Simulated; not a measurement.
## TaO₂F (P4₂/mmc, No. 131, 8 atoms in the cell; start mp-33997)

The numbers are results of dielectric-dependent PBEsol hybrid (plane waves, PAW), not measurements.

Numerical settings: plane-wave cutoff 460 eV, 6×6×4 k mesh (along the axes of the cell as run), Fermi–Dirac smearing 0.01 eV, exact-exchange fraction 0.208 as found, scalar-relativistic PAW data made under PBE.

Cell (relaxed with PBEsol):

```yaml
crystal:
  lattice:
    - [3.94265, 0.00000, 0.00000]
    - [0.00000, 3.94265, 0.00000]
    - [0.00000, 0.00000, 7.70928]
  atoms:
    - { symbol: Ta, position: [0.00000, 0.00000, 0.00000] }
    - { symbol: Ta, position: [0.00000, 0.00000, 0.50000] }
    - { symbol: O, position: [0.00000, 0.00000, 0.25000] }
    - { symbol: O, position: [0.00000, 0.00000, 0.75000] }
    - { symbol: O, position: [0.50000, 0.00000, 0.00000] }
    - { symbol: O, position: [0.00000, 0.50000, 0.50000] }
    - { symbol: F, position: [0.00000, 0.50000, 0.00000] }
    - { symbol: F, position: [0.50000, 0.00000, 0.50000] }
```

| Quantity | Result |
|---|---|
| band gap | 3.87 eV (on the SCF k mesh) |
| smallest direct gap on the k points sampled | 4.34 eV |

Note: cell and atoms aren't relaxed at this level (pressure -3.6 GPa).

Spin–orbit coupling is not included.

Computed values are for the static lattice.

A start named mp-… is a Materials Project structure, which need not be a measured phase.
